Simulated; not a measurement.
Structures of equal composition on the (0001) surface of wurtzite GaN (Ga plane on top): 2x2 O adatom at H3; 2x2 O adatom at T4. The slabs share one bottom face, and each structure is named by its start. These are constructed structures in small cells; real faces may alloy, dewet or reconstruct in larger ones, and not all known structures of the face are among them. Slabs of about 14 Å with all that they carry, Fermi-Dirac smearing of 0.025 eV. Bottom of the slabs: H caps. Relaxed from the named starts with such symmetry as they have, on meshes of like density; energies extrapolated to zero smearing; no spin-orbit coupling, no U. Spin-polarised runs, if any, are marked in brackets, and their order is one that fits the cell; the others ran without spin. Where a second, spin-polarised start was run, the lower counts.

Host crystal: wurtzite GaN, with a band gap (PBE, scalar-relativistic without spin-orbit coupling).

Method: PBE (plane waves to 420 eV, PAW).

Task: Rank these by energy per 1x1 cell (lowest first), as PBE gives it.

Result: 2x2 O adatom at H3 (0.000 eV [spin start, no net moment], a metal, since the cell has an odd number of electrons and no moment), 2x2 O adatom at T4 (0.233 eV (1 N–O bonds broke) [spin start, no net moment], a metal, since the cell has an odd number of electrons and no moment)
